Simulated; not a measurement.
Lowest of 10 computed structures of the (111) face of silicon against the chemical potentials of H and Cl, with its surface energy in J/m². Each slab's bottom is built like the top and closed by H; its share is half the symmetric H-closed slab's excess energy. Atoms count from the bulk crystal, ½ H2 and ½ Cl2 at 0 K; no zero-point or thermal terms; pairings within the small cells named, not the largest reconstructions. Small differences also carry the error of unlike k-meshes. Structures: A: Cl on 3 of 4 dangling bonds, none on a one-bond Si at depth 0.0 Å; B: Cl on every dangling bond; C: Cl on a one-bond Si at depth 0.0 Å, H on the other 3 dangling bonds; D: H on every dangling bond; E: H on a one-bond Si at depth 0.0 Å, Cl on the other 3 dangling bonds.

Method: PBE (plane waves to 420 eV, PAW).

```
Δμ(H) (eV)  Δμ(Cl) = -2.6 eV  Δμ(Cl) = -2.2 eV  Δμ(Cl) = -1.9 eV  Δμ(Cl) = -1.6 eV  Δμ(Cl) = -1.3 eV
----------  ----------------  ----------------  ----------------  ----------------  ----------------
-1.6                  A 1.44            B 0.96            B 0.59            B 0.22           B -0.15
-1.3                  A 1.44                 …                 …            B 0.22           B -0.15
-1.0                  C 1.34                 …            B 0.59            B 0.22           B -0.15
-0.7                  D 0.97                 …            B 0.59            B 0.22           B -0.15
-0.4                       …            D 0.60            E 0.57            B 0.22           B -0.15
```

Problem. What belongs in the gaps?

Solution. 
- -1.3, Δμ(Cl) = -2.2 eV: B 0.96
- -1.3, Δμ(Cl) = -1.9 eV: B 0.59
- -1.0, Δμ(Cl) = -2.2 eV: B 0.96
- -0.7, Δμ(Cl) = -2.2 eV: E 0.94
- -0.4, Δμ(Cl) = -2.6 eV: D 0.60
